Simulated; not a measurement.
# Effect of uniaxial strain ε_zz = −1.30 % on ZnCu2SnS4

Take ZnCu2SnS4 (space group I-4, No. 82; a = 5.468 Å, c = 10.935 Å) as the base. Axes: x, y, z lie along a, b, c of the conventional cell.

Now apply this change: the cell is compressed by 1.30 % along z with no lateral relaxation; the atoms relax in the strained cell.

Level of theory: PBE, PAW, cutoff 420 eV, no spin-orbit coupling. Γ-centred 9×9×9 mesh, Fermi–Dirac width 0.05 eV.

- Volume per atom = 20.17 Å³ (base 20.44 Å³)
- Shortest interatomic distance = 2.306 Å (base 2.317 Å)
- Energy relative to the base (free energy F) = +1.0 meV/atom
- Pressure (mean of the normal stresses, compression positive) = 0.9 GPa (base 0.0 GPa)
- Band gap = 0.06 eV (base 0.05 eV; both uncertain: the Fermi level lies in a band)
- Stress (xx, yy, zz, yz, xz, xy; compression positive) = (0.8, 0.8, 1.2, 0.0, 0.0, 0.0) GPa (rough)

Final structure:

```yaml
crystal:
  lattice:
    - [-2.73416, 2.73416, 5.39635]
    - [2.73416, -2.73416, 5.39635]
    - [2.73416, 2.73416, -5.39635]
  atoms:
    - { symbol: Cu, position: [0.00000, 0.00000, 0.00000] }
    - { symbol: Cu, position: [0.75000, 0.25000, 0.50000] }
    - { symbol: Zn, position: [0.25000, 0.75000, 0.50000] }
    - { symbol: Sn, position: [0.50000, 0.50000, 0.00000] }
    - { symbol: S, position: [0.63681, 0.62897, 0.52497] }
    - { symbol: S, position: [0.10400, 0.11184, 0.47503] }
    - { symbol: S, position: [0.37103, 0.89600, 0.00784] }
    - { symbol: S, position: [0.88816, 0.36319, 0.99216] }
```

Cost of the whole job for the changed cell (relaxation, final SCF and bands): around 7 core-minutes (rough).

With so small a gap, meshes like the base's 9×9×9 leave anisotropic stresses uncertain by several tenths of a GPa, and small strain energies with them. Stability against distortions was not tested. The final runs are not spin-polarised. Both gaps are about the width of the smearing. PBE strongly underestimates the gap of ZnCu2SnS4 (kesterite), which is a semiconductor.
